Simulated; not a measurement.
Relaxed 16-atom cells of (Ge,Sn) in the diamond type, of low symmetry and near-random order, with the end members in the same type and cell. Left out are ordered and sheared cells and those that changed their type; one cell stands for each fraction.

Calculation: PBE (plane waves to 420 eV, PAW). Scalar-relativistic, without spin–orbit coupling.

```csv
cell,fraction of Sn,volume (Å³/atom)
Ge,0,23.89
SnGe3,0.2500,27.09
Sn5Ge11,0.3125,27.85
SnGe,0.5000,30.24
Sn5Ge3,0.6250,withheld
Sn3Ge,0.7500,33.51
Sn,1,36.76
```

Fit y = y0 + (y1 − y0) x − b x (1 − x), with y0 and y1 the end rows to the rows shown by least squares, with x the second column and y the third, and predict the withheld row.

The fit gives b = 0.25, with a root-mean-square miss of 0.017 on the rows shown. This b is not well resolved: the end members stopped at their starting lattice constants (5.76 Å for Ge, 6.65 Å for Sn) with 0.03 and 0.06 GPa of pressure left, and for soft Sn that shifts the volume by about as much as the bowing itself. What holds is that the volume is nearly linear in the fraction. At x = 0.6250 it predicts 31.88; the run gives 31.86, a miss of +0.02.
